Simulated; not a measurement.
# A computed series for HgSe: response to strain

The reference is HgSe in the zinc blende structure (space group F-43m, No. 216; a = 6.260 Å). Axes: x, y, z lie along the cube axes.

Strains are applied to the cell and any free atomic positions relax; under biaxial strain the out-of-plane vector relaxes too.

All numbers come from DFT with PBE, PAW potentials and a 420 eV plane-wave cutoff, no spin-orbit coupling.

Notes on the quantities. pressure: mean of the normal stresses, compression positive; energy relative to the base: free energy F.

| change | pressure | shortest interatomic distance | energy relative to the base |
|---|---|---|---|
| base | 0.0 GPa | 2.711 Å | 0 meV/atom |
| biaxial strain −2.50 %, plane normal [111], relaxed out of plane | 1.3 GPa | 2.686 Å | +9.2 meV/atom |
| biaxial strain −2.08 %, plane normal [111], relaxed out of plane | 1.1 GPa | 2.689 Å | +6.4 meV/atom |
| biaxial strain −1.67 %, plane normal [111], relaxed out of plane | 0.9 GPa | 2.693 Å | +4.1 meV/atom |
| biaxial strain −0.83 %, plane normal [111], relaxed out of plane | 0.4 GPa | 2.701 Å | +1.0 meV/atom |
| biaxial strain +0.83 %, plane normal [111], relaxed out of plane | -0.4 GPa | ___ | +1.0 meV/atom |
| biaxial strain +1.25 %, plane normal [111], relaxed out of plane | -0.6 GPa | ___ | +2.3 meV/atom |
| biaxial strain +1.67 %, plane normal [111], relaxed out of plane | -0.8 GPa | 2.717 Å | +4.0 meV/atom |
| biaxial strain +2.08 %, plane normal [111], relaxed out of plane | -1.0 GPa | 2.718 Å | ___ |
| biaxial strain +2.50 %, plane normal [111], relaxed out of plane | -1.2 GPa | 2.718 Å | +8.9 meV/atom |

Task: Complete the table.

Result: 
- biaxial strain +0.83 %, plane normal [111], relaxed out of plane, shortest interatomic distance: 2.715 Å
- biaxial strain +1.25 %, plane normal [111], relaxed out of plane, shortest interatomic distance: 2.716 Å
- biaxial strain +2.08 %, plane normal [111], relaxed out of plane, energy relative to the base: +6.2 meV/atom

No phonon test of stability was made. All final runs are without spin polarisation.
